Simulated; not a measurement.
(InP)4/(ZnSe)4 wurtzite (10-10) superlattice on ZnSe (InP and ZnSe held in this type, which need not be the stable form), space group Pmc2_1.

The geometry comes from a PBE relaxation.

```xyz
32
Lattice="4.0478 0.0000 0.0000 0.0000 6.6466 0.0000 0.0000 0.0000 29.0220" Properties=species:S:1:pos:R:3 pbc="T T T"
In     0.0000     0.0603     0.0766
P      0.0000     2.5661    -0.1287
In     2.0239     3.2913     1.2063
P      2.0239     5.8294     1.3169
In     2.0239    -0.0060     3.7563
P      2.0239     2.5223     3.6563
In     0.0000     3.3109     4.9658
P      0.0000     5.8410     5.0600
In     0.0000    -0.0124     7.4998
P      0.0000     2.5177     7.4056
In     2.0239     3.3173     8.7093
P      2.0239     5.8456     8.8093
In     2.0239    -0.0320    11.2593
P      2.0239     2.5060    11.1487
In     0.0000     3.3836    12.3890
P      0.0000     5.8895    12.5943
Zn     0.0000    -0.0570    14.8337
Se     0.0000     2.4583    14.9246
Zn     2.0239     3.3449    16.0810
Se     2.0239     5.8159    16.0688
Zn     2.0239    -0.0082    18.4037
Se     2.0239     2.4821    18.4056
Zn     0.0000     3.3210    19.5758
Se     0.0000     5.8075    19.5771
Zn     0.0000    -0.0023    21.9117
Se     0.0000     2.4842    21.9105
Zn     2.0239     3.3151    23.0839
Se     2.0239     5.8054    23.0820
Zn     2.0239     0.0216    25.4066
Se     2.0239     2.4926    25.4188
Zn     0.0000     3.2663    26.6538
Se     0.0000     5.7816    26.5630
```

Level of theory: HSE06 with spin-orbit coupling (plane waves to 420 eV, PAW).  Its k-point mesh 4×3×1, Fermi–Dirac width 0.01 eV. HSE06 ran on meshes of its own (4×3×1); its edges and gaps are taken over the mesh and over extra points off it, mostly where PBE has its edges.

Problem. List the levels next to the gap at (0.000, 0.000, 0.500) of this cell's own (folded) zone, from the top of the valence band (the table ends after a fixed count of bands, which can cut a degenerate set).

Solution. 
```tsv
band	E − E_v (eV)
v8	-0.499
v7	-0.499
v6	-0.210
v5	-0.210
v4	-0.204
v3	-0.204
v2	-0.001
v1	-0.001
c1	1.749
c2	1.749
c3	1.817
c4	1.817
c5	1.944
c6	1.944
c7	2.516
c8	2.516
```
